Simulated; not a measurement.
# SiH3 on the 1x1 (111) surface of fcc Au (the real clean face reconstructs), one in a 2x2 cell, started at the site 'hollow Au-Au-Au over Au at depth 2.4 Å'

Calculation: PBE (plane waves to 420 eV, PAW).

Set-up: 20 atoms, 7.2 Å thick at the start under the adsorbate (thin: gaps and levels are the slab's own); mesh 6x6x1; 0.1 eV smearing; dipole correction on; 8 atoms held, the rest relaxed; held to the start's symmetry, so lower structures may exist; spin-polarised, no spin-orbit, no U, no dispersion correction. The starting moment vanished. At the end it is bonded to 3 Au. In PBE this state lies 0.10 eV over the lowest of the starts that converged ('top Au').

```yaml
adsorption energy against SiH4(g) − ½ H2(g): -0.046 eV
work_function_of_the_top_face: 4.81 eV
change_of_the_work_function: -0.31 eV
change_of_the_step_from_the_bottom_to_the_top_vacuum_level_against_the_clean_slab: -0.33 eV
energy_released_by_relaxation: 0.33 eV
height of the binding atom over the mean of the host atoms within 0.3 Å of the top one: 207.8 pm
magnetic_moment_of_the_cell: 0.00 μB
nearest_host_atoms_of_the_binding_atom: Au at 2.67 Å, Au at 2.67 Å, Au at 2.67 Å
largest_move_of_a_host_atom: 0.04 Å
cost: around 24 core-minutes (rough)
```

A negative adsorption energy means that the adsorbate is more stable on the surface than in its reference.
